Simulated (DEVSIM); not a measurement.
Structure: TiN/La2O3/p-GaAs capacitor, at 300 K.

```csv
layer (left to right),material,thickness (nm),Na (cm⁻³)
1,La2O3,10.0,-
2,GaAs,1400,2e17
```

Metal gate on the left, work function 4.7 eV. Fixed charge at the semiconductor interface -6.9e12 cm⁻² (in units of +e); no interface traps.

This is a model device: material constants are rounded textbook-type values typed into the input, and sizes, dopings and lifetimes were drawn at random. Values at 300 K.

| parameter | La2O3 | GaAs |
|---|---|---|
| gap (eV) | 5.8 | 1.424 |
| affinity (eV) | 1.8 | 4.07 |
| permittivity | 27 | 12.9 |
| Nc (cm⁻³) | - | 4.7e17 |
| Nv (cm⁻³) | - | 9e18 |

DEVSIM, 1D Poisson equation in equilibrium, Boltzmann statistics, complete ionisation; no quantum confinement or tunnelling. Metal contacts follow the ideal Schottky-Mott rule: no Fermi-level pinning, no interface dipoles.

**Question.** Tabulate band edges, carrier densities and field at 0.1 V on the gate.

**Answer.** Energies count from the Fermi level of the right contact; mesh points crowd at the junctions.

```json
[
 {"x (μm)": "0.000", "Ec (eV)": "2.800", "Ev (eV)": "-3.000", "n (cm⁻³)": "< 1e2", "p (cm⁻³)": "< 1e2", "field (V/cm)": "520000"},
 {"x (μm)": "0.001101", "Ec (eV)": "2.857", "Ev (eV)": "-2.943", "n (cm⁻³)": "< 1e2", "p (cm⁻³)": "< 1e2", "field (V/cm)": "520000"},
 {"x (μm)": "0.003116", "Ec (eV)": "2.962", "Ev (eV)": "-2.838", "n (cm⁻³)": "< 1e2", "p (cm⁻³)": "< 1e2", "field (V/cm)": "520000"},
 {"x (μm)": "0.006081", "Ec (eV)": "3.116", "Ev (eV)": "-2.684", "n (cm⁻³)": "< 1e2", "p (cm⁻³)": "< 1e2", "field (V/cm)": "520000"},
 {"x (μm)": "0.008955", "Ec (eV)": "3.265", "Ev (eV)": "-2.535", "n (cm⁻³)": "< 1e2", "p (cm⁻³)": "< 1e2", "field (V/cm)": "520000"},
 {"x (μm)": "0.01004", "Ec (eV)": "1.050", "Ev (eV)": "-0.374", "n (cm⁻³)": "< 1e2", "p (cm⁻³)": "4.6e12", "field (V/cm)": "120000"},
 {"x (μm)": "0.01128", "Ec (eV)": "1.064", "Ev (eV)": "-0.360", "n (cm⁻³)": "< 1e2", "p (cm⁻³)": "8.1e12", "field (V/cm)": "110000"},
 {"x (μm)": "0.01537", "Ec (eV)": "1.109", "Ev (eV)": "-0.315", "n (cm⁻³)": "< 1e2", "p (cm⁻³)": "4.6e13", "field (V/cm)": "100000"},
 {"x (μm)": "0.02213", "Ec (eV)": "1.172", "Ev (eV)": "-0.252", "n (cm⁻³)": "< 1e2", "p (cm⁻³)": "5.3e14", "field (V/cm)": "85000"},
 {"x (μm)": "0.03682", "Ec (eV)": "1.267", "Ev (eV)": "-0.157", "n (cm⁻³)": "< 1e2", "p (cm⁻³)": "2.1e16", "field (V/cm)": "45000"},
 {"x (μm)": "0.06579", "Ec (eV)": "1.321", "Ev (eV)": "-0.102", "n (cm⁻³)": "< 1e2", "p (cm⁻³)": "1.7e17", "field (V/cm)": "4200"},
 {"x (μm)": "0.1608", "Ec (eV)": "1.326", "Ev (eV)": "-0.098", "n (cm⁻³)": "< 1e2", "p (cm⁻³)": "2.0e17", "field (V/cm)": "≈ 0"},
 {"x (μm)": "0.3182", "Ec (eV)": "1.326", "Ev (eV)": "-0.098", "n (cm⁻³)": "< 1e2", "p (cm⁻³)": "2.0e17", "field (V/cm)": "≈ 0"},
 {"x (μm)": "0.6602", "Ec (eV)": "1.326", "Ev (eV)": "-0.098", "n (cm⁻³)": "< 1e2", "p (cm⁻³)": "2.0e17", "field (V/cm)": "≈ 0"},
 {"x (μm)": "1.110", "Ec (eV)": "1.326", "Ev (eV)": "-0.098", "n (cm⁻³)": "< 1e2", "p (cm⁻³)": "2.0e17", "field (V/cm)": "≈ 0"},
 {"x (μm)": "1.268", "Ec (eV)": "1.326", "Ev (eV)": "-0.098", "n (cm⁻³)": "< 1e2", "p (cm⁻³)": "2.0e17", "field (V/cm)": "≈ 0"},
 {"x (μm)": "1.341", "Ec (eV)": "1.326", "Ev (eV)": "-0.098", "n (cm⁻³)": "< 1e2", "p (cm⁻³)": "2.0e17", "field (V/cm)": "≈ 0"},
 {"x (μm)": "1.378", "Ec (eV)": "1.326", "Ev (eV)": "-0.098", "n (cm⁻³)": "< 1e2", "p (cm⁻³)": "2.0e17", "field (V/cm)": "≈ 0"},
 {"x (μm)": "1.398", "Ec (eV)": "1.326", "Ev (eV)": "-0.098", "n (cm⁻³)": "< 1e2", "p (cm⁻³)": "2.0e17", "field (V/cm)": "≈ 0"},
 {"x (μm)": "1.405", "Ec (eV)": "1.326", "Ev (eV)": "-0.098", "n (cm⁻³)": "< 1e2", "p (cm⁻³)": "2.0e17", "field (V/cm)": "≈ 0"},
 {"x (μm)": "1.408", "Ec (eV)": "1.326", "Ev (eV)": "-0.098", "n (cm⁻³)": "< 1e2", "p (cm⁻³)": "2.0e17", "field (V/cm)": "≈ 0"},
 {"x (μm)": "1.410", "Ec (eV)": "1.326", "Ev (eV)": "-0.098", "n (cm⁻³)": "< 1e2", "p (cm⁻³)": "2.0e17", "field (V/cm)": "≈ 0"}
]
```
